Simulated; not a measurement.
Response to strain in SrO

Start from SrO in the rock salt structure (space group Fm-3m, No. 225; a = 5.1949 Å). Axes: x, y, z lie along the cube axes.

Strains are applied to the cell and any free atomic positions relax.

The values are results of PBE, spin-orbit coupling left out, not measurements.

Notes on the quantities. pressure: mean of the normal stresses, compression positive.

| change | pressure | electron mass | shortest interatomic distance | band gap | smallest direct gap |
|---|---|---|---|---|---|
| base | 0.00 GPa | 1.2 mₑ along k, 0.41 mₑ across (at X) | 2.597 Å | 3.33 eV | 3.42 eV |
| uniaxial strain ε_zz = −3.00 % | 2.96 GPa | 1.2 mₑ along k, 0.40 mₑ across (at X) | 2.520 Å | 3.16 eV | 3.34 eV |
| uniaxial strain ε_zz = −2.00 % | 1.88 GPa | 1.2 mₑ along k, 0.40 mₑ across (at X) | 2.546 Å | 3.22 eV | 3.37 eV |
| uniaxial strain ε_zz = −1.50 % | 1.37 GPa | 1.2 mₑ along k, 0.40 mₑ across (at X) | 2.558 Å | 3.25 eV | 3.39 eV |
| uniaxial strain ε_zz = −1.00 % | 0.89 GPa | 1.2 mₑ along k, 0.41 mₑ across (at X) | 2.571 Å | 3.28 eV | 3.40 eV |
| uniaxial strain ε_zz = +0.50 % | -0.41 GPa | 1.2 mₑ along k, 0.41 mₑ across (at X) | 2.597 Å | 3.32 eV | 3.42 eV |
| uniaxial strain ε_zz = +1.50 % | -1.17 GPa | 1.2 mₑ along k, 0.41 mₑ across (at X) | 2.597 Å | 3.30 eV | 3.40 eV |
| uniaxial strain ε_zz = +2.00 % | -1.53 GPa | 1.2 mₑ along k, 0.41 mₑ across (at X) | 2.597 Å | 3.29 eV | 3.40 eV |
| uniaxial strain ε_zz = +2.50 % | -1.87 GPa | 1.2 mₑ along k, 0.41 mₑ across (at X) | 2.597 Å | 3.29 eV | 3.39 eV |
| uniaxial strain ε_zz = +3.00 % | -2.19 GPa | 1.2 mₑ along k, 0.42 mₑ across (at X) | 2.597 Å | 3.28 eV | 3.39 eV |

Masses are band curvatures over ±0.01 Å⁻¹ around the edge. Along k means along the line from Γ to the band edge. Stability against distortions was not tested.
